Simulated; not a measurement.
MgSe (F-43m, No. 216, 2 atoms in the cell; start mp-13031; a measured phase of this formula has another space group) was calculated with dielectric-dependent PBEsol hybrid (plane waves, PAW).

Settings: plane-wave cutoff 460 eV, 8×8×8 k mesh, Fermi–Dirac smearing 0.01 eV, scalar-relativistic PAW data made under PBE.

Cell (relaxed with PBEsol):

```cif
data_Mg4Se4
_chemical_formula_sum 'Mg4 Se4'
_space_group_name_H-M_alt 'F-43m'
_space_group_IT_number 216
_space_group_name_Hall 'F -4 2 3'
_cell_length_a 5.93695
_cell_length_b 5.93695
_cell_length_c 5.93695
_cell_angle_alpha 90.000
_cell_angle_beta 90.000
_cell_angle_gamma 90.000
loop_
_atom_site_label
_atom_site_type_symbol
_atom_site_symmetry_multiplicity
_atom_site_Wyckoff_symbol
_atom_site_fract_x
_atom_site_fract_y
_atom_site_fract_z
_atom_site_occupancy
Mg1 Mg 4 a 0.00000 0.00000 0.00000 1
Se1 Se 4 d 0.75000 0.75000 0.75000 1
```
(The calculation used a cell of 2 atoms; values per cell refer to that cell.)

### Question
Estimate the band gap that the calculation returns.

### Answer

- band gap = 3.89 eV (on the SCF k mesh) (direct)

Note: cell and atoms aren't relaxed at this level (pressure -0.5 GPa).

Spin–orbit coupling is not included.

The computed numbers hold no vibrational or temperature effects.

Cost on a shared machine: about 90 core-seconds (a rough figure).

A start named mp-… is a Materials Project structure, which need not be a measured phase.
